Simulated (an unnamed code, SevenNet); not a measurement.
## Lattice parameter c of ZrAl3 (I4/mmm, No. 139) at several levels of theory

No measured value is used here.

```tsv
level (code)	value (Å)
SevenNet-l3i5 (SevenNet)	17.358
LDA (unnamed code)	17.042
BLYP (unnamed code)	?
PBE (unnamed code)	17.324
PBEsol (unnamed code)	17.174
RPBE (unnamed code)	?
PBE-D3(BJ) (unnamed code)	?
PBE-D4 (unnamed code)	?
PBEsol-D3(BJ) (unnamed code)	16.956
rVV10 (unnamed code)	17.324
HSE06 (unnamed code)	17.254
PBE0 (unnamed code)	17.249
```

Fill in the missing entries.


- BLYP (unnamed code), value (Å): 17.583
- RPBE (unnamed code), value (Å): 17.433
- PBE-D3(BJ) (unnamed code), value (Å): 17.090
- PBE-D4 (unnamed code), value (Å): 17.153

Cutoffs and k meshes differ between the levels. The unnamed code's density-functional and Hartree–Fock values are scalar-relativistic unless marked +SOC, with PAW data made under PBE.

Machine-learned potentials (SevenNet-l3i5) are trained on DFT data, which may include these solids.
